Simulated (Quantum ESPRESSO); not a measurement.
**Quantum ESPRESSO run on Te2Ru (Pnnm, 6 atoms in the cell): self-consistent single point**

Computed with PBEsol, GBRV 1.5 ultrasoft (PBESOL) pseudopotentials (plane waves; Quantum ESPRESSO).

Input as run:

```fortran
&control
 calculation = 'scf',
 prefix = 'Te2Ru',
 outdir = './work',
 pseudo_dir = './',
 tprnfor = .true.,
 tstress = .true.,
/
&system
 ibrav = 8,
 celldm(1) = 10.07390320,
 celldm(2) = 1.2075829882,
 celldm(3) = 0.7581037277,
 nat = 6,
 ntyp = 2,
 ecutwfc = 40,
 ecutrho = 320,
 occupations = 'smearing',
 smearing = 'gaussian',
 degauss = 0.0036749,
/
&electrons
 conv_thr = 1e-10,
/
ATOMIC_SPECIES
Te   127.6000  te_pbesol_v1.uspp.F.UPF
Ru   101.0700  ru_pbesol_v1.2.uspp.F.UPF
ATOMIC_POSITIONS crystal
Te    0.21981000    0.36691000    0.00000000
Te    0.78019000    0.63309000    0.00000000
Te    0.71981000    0.13309000    0.50000000
Te    0.28019000    0.86691000    0.50000000
Ru    0.00000000    0.00000000    0.00000000
Ru    0.50000000    0.50000000    0.50000000
K_POINTS automatic
4 3 5  0 0 0
```

Output (repeated stretches shortened):

```
     G-vector sticks info
     --------------------
     sticks:   dense  smooth     PW     G-vecs:    dense   smooth      PW
     Sum        3105    1565    451                90415    32047    4987

     bravais-lattice index     =            8
     lattice parameter (alat)  =      10.0739  a.u.
     unit-cell volume          =     935.9205 (a.u.)^3
     number of atoms/cell      =            6
     number of atomic types    =            2
     number of electrons       =        56.00
     number of Kohn-Sham states=           34
     kinetic-energy cutoff     =      40.0000  Ry
     charge density cutoff     =     320.0000  Ry
     scf convergence threshold =      1.0E-10
     mixing beta               =       0.7000
     number of iterations used =            8  plain     mixing
     Exchange-correlation= SLA  PW   PSX  PSC
                           (   1   4  10   8   0   0   0)

     crystal axes: (cart. coord. in units of alat)
               a(1) = (   1.000000   0.000000   0.000000 )
               a(2) = (   0.000000   1.207583   0.000000 )
               a(3) = (   0.000000   0.000000   0.758104 )

     reciprocal axes: (cart. coord. in units 2 pi/alat)
               b(1) = (  1.000000  0.000000  0.000000 )
               b(2) = (  0.000000  0.828100  0.000000 )
               b(3) = (  0.000000  0.000000  1.319081 )

     ./te_pbesol_v1.uspp.F.UPF
     Pseudo is Ultrasoft + core correction, Zval =  6.0
     Using radial grid of  891 points,  5 beta functions with:
     Q(r) pseudized with  6 coefficients,  rinner =    1.800   1.800   1.800
                                                       1.800   1.800

     ./ru_pbesol_v1.2.uspp.F.UPF
     Pseudo is Ultrasoft + core correction, Zval = 16.0
     Using radial grid of  967 points,  6 beta functions with:
     Q(r) pseudized with  8 coefficients,  rinner =    1.300   1.300   1.300
                                                       1.300   1.300

     atomic species   valence    mass     pseudopotential
     Te                6.00   127.60000     Te( 1.00)
     Ru               16.00   101.07000     Ru( 1.00)

      8 Sym. Ops., with inversion, found ( 4 have fractional translation)

   Cartesian axes

     site n.     atom                  positions (alat units)
         1        Te     tau(   1) = (   0.2198100   0.4430743   0.0000000  )
         2        Te     tau(   2) = (   0.7801900   0.7645087   0.0000000  )
         3        Te     tau(   3) = (   0.7198100   0.1607172   0.3790519  )
         4        Te     tau(   4) = (   0.2801900   1.0468658   0.3790519  )
         5        Ru     tau(   5) = (   0.0000000   0.0000000   0.0000000  )
         6        Ru     tau(   6) = (   0.5000000   0.6037915   0.3790519  )

     number of k points=    18  Gaussian smearing, width (Ry)=  0.0037
                       cart. coord. in units 2pi/alat
        k(    1) = (   0.0000000   0.0000000   0.0000000), wk =   0.0333333
        k(    2) = (   0.0000000   0.0000000   0.2638161), wk =   0.0666667
        k(    3) = (   0.0000000   0.0000000   0.5276323), wk =   0.0666667
   [... 15 lines left out ...]

     Dense  grid:    90415 G-vectors     FFT dimensions: (  60,  72,  48)

     Smooth grid:    32047 G-vectors     FFT dimensions: (  48,  50,  32)

     Initial potential from superposition of free atoms

     starting charge      53.9992, renormalised to      56.0000

     negative rho (up, down):  1.461E-01 0.000E+00

     Self-consistent Calculation

     iteration #  1     ecut=    40.00 Ry     beta= 0.70
     Davidson diagonalization with overlap
     ethr =  1.00E-02,  avg # of iterations =  2.0

     negative rho (up, down):  1.449E-01 0.000E+00

     total energy              =    -493.69415635 Ry
     estimated scf accuracy    <       1.27859545 Ry

     iteration #  2     ecut=    40.00 Ry     beta= 0.70
     Davidson diagonalization with overlap
     ethr =  2.28E-03,  avg # of iterations =  3.0

     negative rho (up, down):  1.437E-01 0.000E+00

     total energy              =    -493.23593594 Ry
     estimated scf accuracy    <       7.58166821 Ry

     iteration #  3     ecut=    40.00 Ry     beta= 0.70
     Davidson diagonalization with overlap
     ethr =  2.28E-03,  avg # of iterations =  2.4

     negative rho (up, down):  1.440E-01 0.000E+00

     total energy              =    -494.35677720 Ry
     estimated scf accuracy    <       0.04918693 Ry

   [... 5 blocks of this kind left out ...]

     iteration #  9     ecut=    40.00 Ry     beta= 0.70
     Davidson diagonalization with overlap
     ethr =  5.16E-11,  avg # of iterations =  4.0

     negative rho (up, down):  1.449E-01 0.000E+00

     total energy              =    -494.36443041 Ry
     estimated scf accuracy    <          1.1E-09 Ry

     iteration # 10     ecut=    40.00 Ry     beta= 0.70
     Davidson diagonalization with overlap
     ethr =  2.01E-12,  avg # of iterations =  4.2

     negative rho (up, down):  1.449E-01 0.000E+00

     End of self-consistent calculation

          k = 0.0000 0.0000 0.0000 (  4007 PWs)   bands (ev):

   -61.1006 -61.1005 -31.2308 -31.2291 -31.1432 -31.1419 -31.1313 -31.1311
    -2.8219  -0.9701   0.1074   0.6472   4.6066   5.5661   6.1263   7.1793
     7.2395   7.3358   7.7975   7.9326   8.5448   9.2027   9.3447   9.5920
     9.6339   9.7688  10.3013  10.5057  12.0071  12.1508  13.4615  14.3094
    14.7211  14.9610

          k = 0.0000 0.0000 0.2638 (  4011 PWs)   bands (ev):

   -61.1005 -61.1004 -31.2304 -31.2291 -31.1465 -31.1454 -31.1307 -31.1305
    -2.5471  -0.9479   0.1739   0.6027   4.9887   5.6652   6.3390   6.4348
     6.7774   7.1727   7.6901   8.3418   8.3445   8.5340   9.1520   9.3676
     9.5204   9.5741  10.5843  10.7764  12.1856  12.3874  12.8051  13.7393
    13.7457  13.9968

   [... 16 blocks of this kind left out ...]

     the Fermi energy is    11.2467 ev

!    total energy              =    -494.36443041 Ry
     estimated scf accuracy    <          4.7E-11 Ry
     smearing contrib. (-TS)   =      -0.00000000 Ry
     internal energy E=F+TS    =    -494.36443041 Ry

     The total energy is F=E-TS. E is the sum of the following terms:
     one-electron contribution =    -212.41744479 Ry
     hartree contribution      =     131.24736207 Ry
     xc contribution           =    -109.30946294 Ry
     ewald contribution        =    -303.88488475 Ry

     convergence has been achieved in  10 iterations

     negative rho (up, down):  1.449E-01 0.000E+00

     Forces acting on atoms (cartesian axes, Ry/au):

     atom    1 type  1   force =     0.00442236   -0.00133978   -0.00000000
     atom    2 type  1   force =    -0.00442236    0.00133978   -0.00000000
     atom    3 type  1   force =     0.00442236    0.00133978    0.00000000
     atom    4 type  1   force =    -0.00442236   -0.00133978    0.00000000
     atom    5 type  2   force =     0.00000000    0.00000000   -0.00000000
     atom    6 type  2   force =     0.00000000    0.00000000   -0.00000000

     Total force =     0.009242     Total SCF correction =     0.000000

     negative rho (up, down):  1.449E-01 0.000E+00
          total   stress  (Ry/bohr**3)                   (kbar)     P=      -19.04
  -0.00014227   0.00000000   0.00000000          -20.93        0.00        0.00
   0.00000000  -0.00012285   0.00000000            0.00      -18.07        0.00
   0.00000000   0.00000000  -0.00012323            0.00        0.00      -18.13

   JOB DONE.
```

The run converged in 10 iterations.

The starting cell comes from a database of computed structures (which also holds hypothetical and non-ambient phases and stackings), without a prior relaxation at this level.

Cost on one core of a shared machine: roughly 60 s.
